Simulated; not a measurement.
Consider this model of amorphous gallium oxide (Ga40O60).

```xyz
100
Lattice="10.6430 -0.1140 -0.0772 -0.1140 10.6482 -0.0764 -0.0772 -0.0764 10.6890" Properties=species:S:1:pos:R:3 pbc="T T T"
Ga     2.1530     4.6486    -0.0315
Ga     5.0668    10.3820     1.5166
Ga     8.9127     8.3102     7.6180
Ga     9.5437     4.6247     0.7615
Ga     8.3778    -0.0638     9.6595
Ga     2.9726     8.3443     6.0797
Ga     2.7166     9.5333     3.4841
Ga     8.9762     5.2918     4.1423
Ga     6.1946     7.9099     4.5934
Ga     6.8055     5.8464     6.6118
Ga    10.4475     8.4623     4.7216
Ga     8.2514     1.5937     1.3739
Ga    10.3960     0.4202     6.8434
Ga     1.8752     7.8023     0.9911
Ga     5.0422     0.0792     4.8954
Ga     7.0023     1.1106     6.5977
Ga     7.8180    10.1460     3.2975
Ga     1.2314     5.8338     5.4770
Ga     2.3662     1.3540     1.4289
Ga    10.3992     9.8920     1.7640
Ga     4.1443     2.2119    10.1768
Ga     1.3091     4.0756     2.9790
Ga    10.4331     2.1636     9.7026
Ga     4.8507     3.0677     6.8068
Ga     3.4288     0.3180     7.5382
Ga     4.2910     5.1307     4.3405
Ga     6.5785     6.2127     9.8529
Ga     9.7435     5.0361     8.1749
Ga     9.6845     7.4107    10.3392
Ga     2.2010     2.0375     5.0695
Ga     6.1419     4.1726     1.2831
Ga     1.0053     9.9696     9.3816
Ga     7.2525     3.2724     9.2389
Ga     7.5425     6.9775     1.7929
Ga     9.4889     2.2868     4.6310
Ga     3.4161     7.1279     9.4092
Ga     4.4436     7.2150     1.9255
Ga     6.5536     3.1101     3.9267
Ga     2.0121     4.1599     7.7700
Ga     5.6226     8.8466     7.8098
O      2.4018     5.1222     4.1302
O     10.1187     8.6650     9.0566
O      4.2414     8.9064     4.8370
O      9.0291     1.1637     3.1768
O      0.4667     1.7002     5.6015
O      5.2262     7.4421     9.1385
O      2.1099     8.4578     9.9633
O      9.5651     9.2677     3.3272
O      5.5799    -0.0321     7.1333
O      8.7386     6.4882     7.4923
O      9.7891     2.7388     0.7042
O      1.5868     9.1055     4.9649
O      7.2966     3.0436     2.1900
O      7.9398     7.4905     0.0045
O      1.4967    10.4756     2.2828
O      3.3513     0.7223     5.6859
O      9.7506     9.2497     6.2756
O      8.0946     3.6443     4.8346
O      6.4689     2.5846     7.6358
O      3.8461     1.9666     8.3556
O      2.9735     3.1052     0.6765
O      0.4811     4.8728     6.9554
O      7.0790     8.2934     2.9335
O      8.7431     1.1720     6.1065
O      9.8326     0.6720     8.6685
O      4.0077     0.7429     0.5091
O      7.4535     1.4703    10.1782
O      9.0459    10.4739     0.6498
O      4.9804     6.6970     3.6522
O      2.8556     5.3279     8.9861
O      9.1058     3.3690     8.6224
O      4.1879     0.1607     3.1684
O      7.7460     4.6631    -0.0015
O      3.1299     6.3954     0.5581
O     10.4397     3.9358     3.9997
O      6.1050     7.6228     6.4839
O      5.4856     3.4233    10.3300
O      3.6108     9.0570     7.7208
O      1.0610     0.8006    10.6435
O      5.2778     4.6989     5.9039
O      2.9416     3.3690     6.3185
O      7.4940     9.3074     8.4144
O     10.2085     5.6825     9.9366
O      4.8772     8.6847     0.9573
O      2.1055     2.3987     3.2079
O      2.7046     7.9056     2.6023
O      6.8487     0.3334     2.0464
O      5.7774     1.9095     5.1986
O      7.5313     6.2729     4.9007
O      0.8775     4.9095     1.3902
O     10.4041     6.6034     4.6856
O      8.8319     5.7005     2.2610
O      2.5428     6.6531     6.4602
O      5.9223     6.0907     1.0941
O      1.1746     3.4388     9.2889
O      1.5300     0.0311     7.7897
O      6.6324     5.1279     8.3394
O      6.7132     9.9652     4.8024
O      5.1193     3.9812     3.0770
O      0.0819     8.1871     1.1954
```

The numbers are results of PBE, scalar-relativistic without spin-orbit coupling (plane waves to 420 eV, PAW), not measurements.

It comes from a melt-quench run on a machine-learned potential (CHGNet), relaxed afterwards by DFT. O atoms were pushed apart under 1.9 Å during the dynamics, to hinder bonds among them. The hot cell started wider than the set density and was brought back towards it in steps. It is the lowest in DFT energy of 4 quenches. It is a model cell: composition and starting density were chosen by hand, and all elements were melted together. No dispersion term was used. A short ab initio anneal came between quench and relaxation. Its density started from a set value of 5.09 and ended at 5.14 g/cm³. Cooling (nominally 350 K/ps over its main leg) ran many orders faster than in experiment, which tends to leave more defects and strain. One small periodic cell is one sample of the glass; other quenches scatter about these values. Volume and shape were free in the relaxation.

Cut-offs for bonds: Ga-Ga 2.68 Å, Ga-O 2.34 Å, O-O 1.58 Å. Two cations that share two anions don't count as bonded, nor two that share one unless they lie closer than Ga-Ga 2.61 Å.

Task: Give the coordination numbers, mean bond lengths and angles.

Result: 
```yaml
Mean coordination of Ga by anions: 4.60 (20 with 4, 16 with 5, 4 with 6)
Mean coordination of O: 3.07 (2 with 2, 52 with 3, 6 with 4)
Mean Ga-O bond: 1.942 Å (spread 0.092 Å, 184 counted)
Bond angle at Ga: mean 107.1°, spread 23.5°
Bond angle at O: mean 115.3°, spread 14.0°
```

Task: List the pairs of like atoms that count as bonded by the rules above.

Result: There are none by these rules.
